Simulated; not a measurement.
Take a 12-atom supercell of TiGe₂ (space group Fddd, No. 70) at its relaxed geometry as the base.

```
TiGe2
1.0
    0.00000     4.33097     4.41278
    5.07314     0.00000     0.00000
    0.00000     4.33097    -4.41278
Ti Ge
4 8
Cartesian
  3.80486   2.16549   2.20639
  1.26829   2.16549  -2.20639
  2.53657   0.00000   0.00000
  0.00000   4.33097   0.00000
  1.26829   5.03272  -2.20639
  3.80486   5.03272   2.20639
  1.26829   3.62922   2.20639
  3.80486   3.62922  -2.20639
  2.53657   5.79471   0.00000
  0.00000   1.46374   0.00000
  2.53657   2.86724   0.00000
  0.00000   7.19821   0.00000
```

Method: DFT with PBE, PAW potentials and a 420 eV plane-wave cutoff, spin-orbit coupling left out, earlier PAW set.

Before the change:

- Pressure: 0.0 GPa

One thing is altered: one H atom is added in an open site, starting 1.64 Å from the nearest host atom, atoms relaxed at fixed cell, starting from a slightly rattled geometry.

Q: What does the calculation give for the pressure, final site of the added atom and largest displacement of a host atom from its site in the perfect cell after the change?

A: The pressure goes from zero to 2.0 GPa; the final site of the added atom comes out as 2 Ti at 1.85 Å and 2 Ge at 1.94 Å; the largest displacement of a host atom from its site in the perfect cell comes out as 0.17 Å.

The cell is small, so the values are those of an ordered compound at a high defect concentration; dilute-limit values will differ. The final runs are not spin-polarised. The defect cell is not spin-polarised.
